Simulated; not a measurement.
Reference: TlBr (Fm-3m), PBEsol with spin-orbit coupling, rigid bands (plane waves, PAW); axes and stresses refer to this cell.

```
TlBr
1.0
    0.00000     3.27996     3.27996
    3.27996     0.00000     3.27996
    3.27996     3.27996     0.00000
Tl Br
1 1
Direct
  0.00000   0.00000   0.00000
  0.50000   0.50000   0.50000
```

The Seebeck coefficient, n-type 1e19 cm⁻³ is -259 μV/K and the Seebeck coefficient, p-type 1e19 cm⁻³ is 282 μV/K. The band gap comes out as 1.60 eV.

| Change | Seebeck coefficient, n-type 1e19 cm⁻³ | Seebeck coefficient, p-type 1e19 cm⁻³ | band gap |
|---|---|---|---|
| biaxial stress xx = yy = 2 GPa (compression positive) | -249 μV/K | 266 μV/K | ? |
| uniaxial stress along [110] of -1 GPa (compression positive) | -210 μV/K | 230 μV/K | 1.33 eV |
| uniaxial stress along [110] of -2 GPa (compression positive) | ? | ? | 1.16 eV |
| uniaxial stress zz = -1 GPa (compression positive) | -262 μV/K | ? | 1.66 eV |
| uniaxial stress zz = -2 GPa (compression positive) | -269 μV/K | 306 μV/K | 1.74 eV |

Problem. Complete the blanks.

Solution. 
- biaxial stress xx = yy = 2 GPa (compression positive), band gap: 1.37 eV
- uniaxial stress along [110] of -2 GPa (compression positive), Seebeck coefficient, n-type 1e19 cm⁻³: -214 μV/K
- uniaxial stress along [110] of -2 GPa (compression positive), Seebeck coefficient, p-type 1e19 cm⁻³: 243 μV/K
- uniaxial stress zz = -1 GPa (compression positive), Seebeck coefficient, p-type 1e19 cm⁻³: 289 μV/K

Seebeck coefficients are for the stated density at 300 K, with one relaxation time for all states and whether or not that doping can be reached. Stresses and pressures are the targets of the relaxation.  The structure type is held under load, also where the real crystal would transform.

TlBr (Fm-3m) is not the form stable at room temperature and pressure; it is a metastable, high-pressure, high- or low-temperature or hypothetical form.
